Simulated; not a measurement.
# Stackings of Zr-slab on MoSe2

Shifts are of the upper layer in fractions of its own cell; each row is held in its registry by symmetry or ends near it. The vacuum step is the top level less the bottom one. Sheets (MoSe2 trigonal-prismatic (1H); layers strained to one cell).

Values marked by level come from PBE+D3(BJ) (plane waves to 420 eV, PAW); PBE (plane waves to 420 eV, PAW); r2SCAN (plane waves to 500 eV, PAW). Geometries and values that name no level are of the first. No spin–orbit coupling; the runs are not spin-polarised. A dipole correction is on.

```tsv
registry and contact	space group	spacing (Å)	energy over the lowest (meV/Å²)	vacuum step (eV)
antiparallel, shifted by (1/3,2/3), started at 2.9 Å; facing atoms over hollows or bridges	P3m1	2.23	47.2	-0.24
antiparallel, shifted by (2/3,1/3), started at 2.9 Å; facing atoms over hollows or bridges	P3m1	1.94	6.5	-0.11
parallel, no shift, started at 2.9 Å; facing atoms over hollows or bridges	P3m1	1.98	0.0	-0.05
parallel, shifted by (1/3,2/3), started at 2.9 Å; facing Zr atop Se	P3m1	2.76	54.9	-0.26
parallel, shifted by (2/3,1/3), started at 2.9 Å; facing atoms over hollows or bridges	P3m1	2.18	49.1	-0.25
```
